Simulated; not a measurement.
A periodic model of molten hafnia (Hf40O80): The frame is taken from the liquid, at a set temperature of 3300 K (mean kinetic temperature of the stretch 3219 K), run with the CHGNet potential and a short-range wall. O atoms were pushed apart under 1.9 Å during the dynamics, to hinder bonds among them. The volume is set by the preparation, not predicted. It is a model cell: composition and starting density were chosen by hand, and all elements were melted together. The stretch lasted under a few ps.

```yaml
crystal:
  lattice:
    - [11.61038, 0.00000, 0.00000]
    - [0.00000, 11.61038, 0.00000]
    - [0.00000, 0.00000, 11.61038]
  atoms:
    - { symbol: Hf, position: [0.93899, 0.88742, 0.32660] }
    - { symbol: Hf, position: [0.09078, 0.46248, 0.77848] }
    - { symbol: Hf, position: [0.66214, 0.97697, 0.29848] }
    - { symbol: Hf, position: [0.29526, 0.79481, 0.74404] }
    - { symbol: Hf, position: [0.40247, 0.18371, 0.47107] }
    - { symbol: Hf, position: [0.74730, 0.83239, 0.05865] }
    - { symbol: Hf, position: [0.97972, 0.72967, 0.86824] }
    - { symbol: Hf, position: [0.51177, 0.68498, 0.98589] }
    - { symbol: Hf, position: [0.11518, 0.31872, 0.51837] }
    - { symbol: Hf, position: [0.27183, 0.14024, 0.87448] }
    - { symbol: Hf, position: [0.45126, 0.40798, 0.28941] }
    - { symbol: Hf, position: [0.93066, 0.22800, 0.70435] }
    - { symbol: Hf, position: [0.17247, 0.01700, 0.55504] }
    - { symbol: Hf, position: [0.68417, 0.09034, 0.59152] }
    - { symbol: Hf, position: [0.06208, 0.99086, 0.08223] }
    - { symbol: Hf, position: [0.35602, 0.84954, 0.45329] }
    - { symbol: Hf, position: [0.05347, 0.71088, 0.16285] }
    - { symbol: Hf, position: [0.77798, 0.13278, 0.16342] }
    - { symbol: Hf, position: [0.52412, 0.20243, 0.77444] }
    - { symbol: Hf, position: [0.63272, 0.67475, 0.43466] }
    - { symbol: Hf, position: [0.84435, 0.86677, 0.61564] }
    - { symbol: Hf, position: [0.44019, 0.80181, 0.23668] }
    - { symbol: Hf, position: [0.26927, 0.76645, 0.01566] }
    - { symbol: Hf, position: [0.72949, 0.50949, 0.22194] }
    - { symbol: Hf, position: [0.31030, 0.55149, 0.57730] }
    - { symbol: Hf, position: [0.41326, 0.44732, 0.82749] }
    - { symbol: Hf, position: [0.24765, 0.02269, 0.27604] }
    - { symbol: Hf, position: [0.53517, 0.90823, 0.76546] }
    - { symbol: Hf, position: [0.60030, 0.60543, 0.70741] }
    - { symbol: Hf, position: [0.77513, 0.04922, 0.84531] }
    - { symbol: Hf, position: [0.67673, 0.34422, 0.44547] }
    - { symbol: Hf, position: [0.01346, 0.48311, 0.30197] }
    - { symbol: Hf, position: [0.45422, 0.07129, 0.05692] }
    - { symbol: Hf, position: [0.85203, 0.51941, 0.99665] }
    - { symbol: Hf, position: [0.08151, 0.71125, 0.50558] }
    - { symbol: Hf, position: [0.85125, 0.50474, 0.62824] }
    - { symbol: Hf, position: [0.90974, 0.17537, 0.42441] }
    - { symbol: Hf, position: [0.21624, 0.40154, 0.03904] }
    - { symbol: Hf, position: [0.65132, 0.30431, 0.97751] }
    - { symbol: Hf, position: [0.07054, 0.24922, 0.23248] }
    - { symbol: O, position: [0.36698, 0.51786, 0.41144] }
    - { symbol: O, position: [0.28454, 0.79678, 0.29000] }
    - { symbol: O, position: [0.22340, 0.23847, 0.03293] }
    - { symbol: O, position: [0.62306, 0.62353, 0.25445] }
    - { symbol: O, position: [0.02170, 0.56926, 0.89410] }
    - { symbol: O, position: [0.24470, 0.02600, 0.73296] }
    - { symbol: O, position: [0.74475, 0.22920, 0.32644] }
    - { symbol: O, position: [0.58364, 0.35499, 0.82259] }
    - { symbol: O, position: [0.27595, 0.63573, 0.74173] }
    - { symbol: O, position: [0.68059, 0.93585, 0.68327] }
    - { symbol: O, position: [0.15685, 0.89057, 0.71036] }
    - { symbol: O, position: [0.59518, 0.75959, 0.77715] }
    - { symbol: O, position: [0.39356, 0.83327, 0.89999] }
    - { symbol: O, position: [0.41435, 0.46193, 0.68310] }
    - { symbol: O, position: [0.17696, 0.13834, 0.18138] }
    - { symbol: O, position: [0.15243, 0.79106, 0.90616] }
    - { symbol: O, position: [0.86093, 0.87178, 0.79786] }
    - { symbol: O, position: [0.14888, 0.39043, 0.35509] }
    - { symbol: O, position: [0.09190, 0.15064, 0.39465] }
    - { symbol: O, position: [0.97080, 0.54801, 0.48742] }
    - { symbol: O, position: [0.37766, 0.97921, 0.18145] }
    - { symbol: O, position: [0.32278, 0.03555, 0.43600] }
    - { symbol: O, position: [0.37129, 0.28717, 0.82021] }
    - { symbol: O, position: [0.29264, 0.27242, 0.51768] }
    - { symbol: O, position: [0.40981, 0.23489, 0.29612] }
    - { symbol: O, position: [0.53124, 0.55997, 0.86099] }
    - { symbol: O, position: [0.88051, 0.75216, 0.23490] }
    - { symbol: O, position: [0.80036, 0.23096, 0.56245] }
    - { symbol: O, position: [0.39876, 0.87451, 0.65074] }
    - { symbol: O, position: [0.99603, 0.67139, 0.66937] }
    - { symbol: O, position: [0.22117, 0.46068, 0.88912] }
    - { symbol: O, position: [0.16471, 0.87616, 0.47042] }
    - { symbol: O, position: [0.83990, 0.04003, 0.42357] }
    - { symbol: O, position: [0.60441, 0.10923, 0.20139] }
    - { symbol: O, position: [0.18555, 0.43462, 0.62803] }
    - { symbol: O, position: [0.46368, 0.73681, 0.38930] }
    - { symbol: O, position: [0.59389, 0.07856, 0.44824] }
    - { symbol: O, position: [0.82129, 0.32852, 0.12719] }
    - { symbol: O, position: [0.33323, 0.01180, 0.97099] }
    - { symbol: O, position: [0.89052, 0.39262, 0.78876] }
    - { symbol: O, position: [0.16721, 0.86105, 0.12517] }
    - { symbol: O, position: [0.61462, 0.38366, 0.26999] }
    - { symbol: O, position: [0.96299, 0.32059, 0.35783] }
    - { symbol: O, position: [0.51261, 0.12444, 0.61737] }
    - { symbol: O, position: [0.61443, 0.85498, 0.15835] }
    - { symbol: O, position: [0.90094, 0.95207, 0.03687] }
    - { symbol: O, position: [0.29947, 0.62679, 0.95847] }
    - { symbol: O, position: [0.51301, 0.91371, 0.36642] }
    - { symbol: O, position: [0.89262, 0.51776, 0.17149] }
    - { symbol: O, position: [0.95716, 0.13276, 0.17492] }
    - { symbol: O, position: [0.40851, 0.67768, 0.12021] }
    - { symbol: O, position: [0.68182, 0.44988, 0.60022] }
    - { symbol: O, position: [0.75145, 0.66675, 0.62732] }
    - { symbol: O, position: [0.52367, 0.23789, 0.07882] }
    - { symbol: O, position: [0.03737, 0.11737, 0.58597] }
    - { symbol: O, position: [0.91669, 0.71061, 0.02495] }
    - { symbol: O, position: [0.63407, 0.90890, 0.93706] }
    - { symbol: O, position: [0.02676, 0.36403, 0.12471] }
    - { symbol: O, position: [0.43448, 0.04589, 0.81851] }
    - { symbol: O, position: [0.67165, 0.66129, 0.03526] }
    - { symbol: O, position: [0.84612, 0.05016, 0.63829] }
    - { symbol: O, position: [0.26534, 0.71237, 0.52255] }
    - { symbol: O, position: [0.78338, 0.52520, 0.38467] }
    - { symbol: O, position: [0.67391, 0.16271, 0.77336] }
    - { symbol: O, position: [0.08306, 0.94548, 0.29577] }
    - { symbol: O, position: [0.96422, 0.84615, 0.49802] }
    - { symbol: O, position: [0.10820, 0.58035, 0.10847] }
    - { symbol: O, position: [0.80137, 0.98376, 0.20346] }
    - { symbol: O, position: [0.97682, 0.37354, 0.61726] }
    - { symbol: O, position: [0.12512, 0.06472, 0.94986] }
    - { symbol: O, position: [0.10304, 0.26923, 0.76567] }
    - { symbol: O, position: [0.50321, 0.36420, 0.46044] }
    - { symbol: O, position: [0.71544, 0.81593, 0.43404] }
    - { symbol: O, position: [0.50694, 0.67102, 0.55722] }
    - { symbol: O, position: [0.34185, 0.45944, 0.14617] }
    - { symbol: O, position: [0.71892, 0.45212, 0.01585] }
    - { symbol: O, position: [0.89921, 0.16487, 0.84946] }
    - { symbol: O, position: [0.07628, 0.65967, 0.34728] }
    - { symbol: O, position: [0.76899, 0.17483, 0.99539] }
    - { symbol: O, position: [0.83327, 0.58076, 0.83652] }
```

All values below come from PBE, scalar-relativistic without spin-orbit coupling (plane waves to 420 eV, PAW). Sampling: the zone centre alone; Fermi-Dirac width 0.1 eV; no spin polarisation.

### Question
What static pressure (without the ions' kinetic part) does the frame have on this sampling and cutoff?

### Answer
64.8 kbar

### Question
Which atoms bear the largest forces, and how large is the r.m.s. force component?

### Answer
Hf18 (12.17 eV/Å along [0.06, 0.97, -0.24]), Hf5 (9.56 eV/Å along [0.92, -0.07, -0.39]), Hf26 (9.37 eV/Å along [-0.39, -0.02, 0.92]), O54 (8.55 eV/Å along [0.22, 0.14, -0.96]), Hf34 (8.40 eV/Å along [0.85, 0.24, -0.46]), O73 (8.37 eV/Å along [-0.32, -0.92, -0.24]), Hf19 (8.17 eV/Å along [-0.98, -0.11, -0.19]), Hf3 (7.87 eV/Å along [-0.73, -0.05, 0.68]). The r.m.s. component is 2.29 eV/Å.
